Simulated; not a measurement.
A stack in vacuum: Co-slab (2×2) on WC-type WC(0001), W-ended-slab (√3×√3), started at parallel, shifted by (2/3,1/3) (layers strained to one cell; started ferromagnetic); the local minimum reached from a spacing of 2.5 Å, and another start can end elsewhere.

The numbers are results of PBE+D3(BJ) (plane waves to 420 eV, PAW), not measurements. Scalar-relativistic, without spin–orbit coupling; with elements this heavy it can move edges by tenths of an eV. Its k-point mesh 8×8×1, Fermi–Dirac width 0.05 eV. A dipole correction is on.

Task: Predict its spacing and binding.

Result: 
| Quantity | Result |
|---|---|
| gap between facing atomic planes | 2.15 Å |
| step of the vacuum level across the stack (top less bottom) | +0.17 eV |
| in-plane strain of Co-slab against the same thin slab relaxed alone | +1.5 % |
| interaction energy of the frozen layers | -376.0 meV/Å² |
| interaction energy without the D3 term at this geometry | -279.6 meV/Å² |
| work functions of the lower and upper faces | 4.83 and 4.99 eV |
